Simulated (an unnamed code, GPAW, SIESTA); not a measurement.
**Code comparison for Nb₆AlGe (Pm-3, 8 atoms in the cell)**

Self-consistent single point.

```xyz
8
Lattice="5.2177 0.0000 0.0000 0.0000 5.2177 0.0000 0.0000 0.0000 5.2177" Properties=species:S:1:pos:R:3 pbc="T T T"
Al     2.6088     2.6088     2.6088
Nb     0.0000     2.6088     3.9130
Nb     0.0000     2.6088     1.3047
Nb     3.9130     0.0000     2.6088
Nb     1.3047     0.0000     2.6088
Nb     2.6088     3.9130     0.0000
Nb     2.6088     1.3047     0.0000
Ge     0.0000     0.0000     0.0000
```

Shared settings, as the unnamed code writes them: kpoints.mp_grid.grid = 5 5 5; scf.occupations.method = fermi_dirac; scf.occupations.width = 0.1 eV. Potentials and cutoffs stand in the table.

```csv
code,model,pressure (GPa),largest force (eV/Å),cutoff
GPAW,"PBEsol, GPAW PAW datasets PBEsol (made by gpaw-setup)",-8.92,0.017,550 eV
unnamed code,"PBEsol, PAW files made with PBE",-8.41,0.006,default
SIESTA,"GGA PBEsol, numerical atomic orbitals DZP, PseudoDojo PBEsol standard norm-conserving potentials (rewritten from UPF to PSML)",-8.56,0.055,grid 300 Ry
```

On the unnamed code's run: spin polarisation is off.

The spread over the programs that give each value: pressure within 0.51 GPa; largest force within 0.049 eV/Å.

SIESTA uses small atom-centred bases, whose incompleteness enters pressures, forces and empty levels differently from a plane-wave cutoff. The unnamed code's pressure is given at a fixed set of plane waves, as the other plane-wave codes print theirs.

The starting cell comes from a database of computed structures (which also holds hypothetical and non-ambient phases and stackings), without a prior relaxation at this level. Its lattice was rescaled by a random factor within 2.5 % of one.

Left out of this page: ABINIT (with a known weakness of the program); Elk (not drawn, or without a comparable value).

Keys are those of the unnamed code.
